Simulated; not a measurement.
Start from HfO2 in the rutile structure (space group P4_2/mnm, No. 136; a = 4.830 Å, c = 3.210 Å; a cell from a computed database, its experimental status unchecked).

Method: PBEsol, no spin-orbit coupling.

For the base:

```
Property                           Result
----------------------------  -----------
Gap character                 direct at Γ
Gap between the host's bands      3.89 eV
```

Now apply this change: hole doping at 1.0×10^22 cm⁻³ (0.749 per cell), with a uniform compensating background at fixed cell with the atoms relaxed, no spin polarisation and a 300 K Fermi–Dirac width.

### Question
What happens to the Fermi level from band edge?

### Answer
The Fermi level relative to the doped band's edge (positive inside the band; to 0.05 eV) comes out as +0.50 eV.

### Question
How does this affect the gap character?

### Answer
The gap character stays direct at Γ.

### Question
Estimate the effect on the gap between the host's bands.

### Answer
The gap between the host's bands increases by 0.40 eV, from 3.89 eV to 4.29 eV.

Carriers are added with a uniform compensating background; total energy and stress of such cells depend on the potential's zero and are not compared; many-body gap narrowing is missing at this level. Holes in oxygen 2p bands can spin-polarise or localise, which was not tested here. With Hf present, leaving out spin-orbit coupling can change the band edges. Whether these cells are dynamically stable was not tested. This is not the structure that HfO2 has at room temperature and ambient pressure.
